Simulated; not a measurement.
Migration barriers of dopant-vacancy pairs in metallic hosts: PBE bands (plane waves to 420 eV, PAW, climbing-image NEB) beside r2SCAN single points (500 eV) at the PBE geometries. Forward barriers of single hops from the lowest site run, static nuclei, no finite-size correction. The rows are a random draw from the bands that converged and passed our checks of state and shape. Saddle orders were checked for a part of the study's bands only and are not shown. Vacancies start on their lattice site; split forms were not set up. Spin-orbit coupling is left out.

| Defect | Route | Hop (Å), direction in the unit cell | End over start, densest mesh run (eV) | Cell and PBE mesh | r2SCAN k-points | PBE (eV) |
|---|---|---|---|---|---|---|
| Cu-vacancy pair (Cu on W, W vacant) in bcc W, charge 0 | Cu changes places with the vacancy (Cu-vacancy distance between ideal sites 2.76 Å throughout) | 2.40 along (0.44, 0.44, 0.43) | 0.00 | 36 sites, 2×2×3 shifted | same mesh | 0.47 |
| Sn-vacancy pair (Sn on Al, Al vacant) in fcc Al, charge 0 | Sn changes places with the vacancy (Sn-vacancy distance between ideal sites 2.86 Å throughout) (strongly reconstructed ends) | 2.26 along (0.00, 0.40, 0.40) | 0.00 | 32 sites, 3×3×3 shifted | same mesh | 0.27 |
| Mg-vacancy pair (Mg on Mo, Mo vacant) in bcc Mo, charge 0 | Mg changes places with the vacancy (Mg-vacancy distance between ideal sites 2.74 Å throughout) | 2.29 along (0.42, 0.42, 0.42) | 0.00 | 36 sites, 2×2×3 shifted | same mesh | 0.47 |
| Si-vacancy pair (Si on Ru, Ru vacant) in hcp Ru, charge 0 | Si changes places with the vacancy (Si-vacancy distance between ideal sites 2.66 Å throughout) | 2.57 along (-0.66, -0.33, 0.48) | 0.00 | 36 sites, 2×2×2 shifted along c | same mesh | 0.49 |
| Si-vacancy pair (Si on Al, Al vacant) in fcc Al, charge 0 | a nearby Al jumps into the vacancy (Si-vacancy distance between ideal sites 2.86 Å throughout) | 2.72 along (-0.48, 0.48, 0.00) | 0.00 | 32 sites, 3×3×3 shifted | same mesh | 0.52 |
| Cu-vacancy pair (Cu on Ru, Ru vacant) in hcp Ru, charge 0 | a nearby Ru jumps into the vacancy (Cu-vacancy distance between ideal sites 2.66 Å throughout) | 2.74 along (-1.01, 0.00, 0.00) | 0.00 | 36 sites, 3×3×3 shifted along c | same mesh | 2.24 |
| Pt-vacancy pair (Pt on W, W vacant) in bcc W, charge 0 | Pt changes places with the vacancy (Pt-vacancy distance between ideal sites 2.76 Å throughout) | 2.36 along (0.43, 0.43, 0.43) | 0.00 | 36 sites, 2×2×3 shifted | same mesh | 0.81 |
| In-vacancy pair (In on W, W vacant) in bcc W, charge 0 | In changes places with the vacancy (In-vacancy distance between ideal sites 2.76 Å throughout) | 2.10 along (0.38, 0.38, 0.38) | 0.00 | 36 sites, 2×2×3 shifted | same mesh | 0.45 |

Question: What does r2SCAN give for each row, and how does it differ from PBE over these rows?

Answer: In the order of the rows: 0.56, 0.35, 0.53, 0.46, 0.62, 2.28, 0.97, 0.51 eV. Against PBE it lies higher in 7 of 8 rows and lower in 0 (differences over 0.03 eV). The mean difference is +0.07 eV (median +0.07) and the mean size 0.08 eV; the largest, +0.16 eV, is in row 7.
